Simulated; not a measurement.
A 63-atom cell of Ge vacancy + P on the Ge site + As on the Ge site in germanium, charge 0, off equilibrium (a step of a relaxation). Level of theory: PBE, PAW (plane waves to 420 eV). 2×2×2 shifted k-points, no spin polarisation. The relaxation began from host sites, with small random moves.

```
63
Lattice="11.520 0.000 0.000 0.000 11.520 0.000 0.000 0.000 11.520" Properties=species:S:1:pos:R:3 pbc="T T T"
Ge    -0.002     2.879     2.871
P      1.403     1.432     1.393
Ge     1.446     4.317     4.314
Ge     2.835    -0.025     2.911
Ge     2.868     2.908     0.052
Ge     4.323     1.435     4.327
Ge     4.317     4.321     1.432
Ge    -0.004    -0.007     5.765
Ge    -0.005     2.886     8.643
Ge     1.447     1.443     7.205
Ge     1.439     4.318    10.089
Ge     2.904    -0.055     8.644
Ge     2.883     2.878     5.752
Ge     4.317     1.490    10.047
Ge     4.324     4.319     7.208
Ge     0.007     5.765    -0.002
Ge    -0.001     8.641     2.889
Ge     1.445     7.204     1.447
Ge     1.443    10.088     4.317
Ge     2.885     5.759     2.887
Ge     2.836     8.672     0.025
Ge     4.325     7.201     4.328
Ge     4.360    10.123     1.427
Ge    -0.005     5.761     5.767
Ge    -0.003     8.648     8.637
Ge     1.436     7.208     7.201
As     1.476    10.044    10.112
Ge     2.874     5.759     8.633
Ge     2.883     8.646     5.766
Ge     4.315     7.200    10.072
Ge     4.320    10.072     7.205
Ge     5.766     0.006    -0.004
Ge     5.755     2.887     2.878
Ge     7.198     1.449     1.438
Ge     7.204     4.327     4.315
Ge     8.645    -0.006     2.884
Ge     8.637     2.873    -0.004
Ge    10.072     1.438     4.324
Ge    10.079     4.313     1.446
Ge     5.755    -0.004     5.766
Ge     5.768     2.884     8.642
Ge     7.192     1.440     7.203
Ge     7.203     4.320    10.088
Ge     8.631     0.002     8.642
Ge     8.632     2.877     5.757
Ge    10.044     1.460    10.124
Ge    10.082     4.312     7.204
Ge     5.765     5.756    -0.006
Ge     5.769     8.641     2.881
Ge     7.195     7.195     1.434
Ge     7.191    10.081     4.322
Ge     8.635     5.767     2.878
Ge     8.644     8.640    -0.008
Ge    10.072     7.201     4.317
Ge    10.075    10.074     1.500
Ge     5.758     5.753     5.764
Ge     5.757     8.632     8.643
Ge     7.205     7.196     7.193
Ge     7.202    10.075    10.087
Ge     8.633     5.765     8.642
Ge     8.645     8.642     5.767
Ge    10.076     7.197    10.072
Ge    10.078    10.078     7.208
```

Question: Which atoms (counted from 1) feel the largest forces, and how much energy is released by the end of this relaxation?

Answer: 
| atom | Fx | Fy | Fz | size (eV/Å) |
|---|---|---|---|---|
| As27 | -1.09 | 0.92 | 0.09 | 1.43 |
| Ge4 | 0.27 | 1.05 | -0.73 | 1.31 |
| Ge21 | 0.97 | -0.53 | -0.22 | 1.13 |
| Ge1 | 0.75 | -0.35 | -0.22 | 0.86 |
| Ge14 | -0.24 | -0.52 | 0.57 | 0.81 |
Relaxation lowers the energy by 0.79 eV.
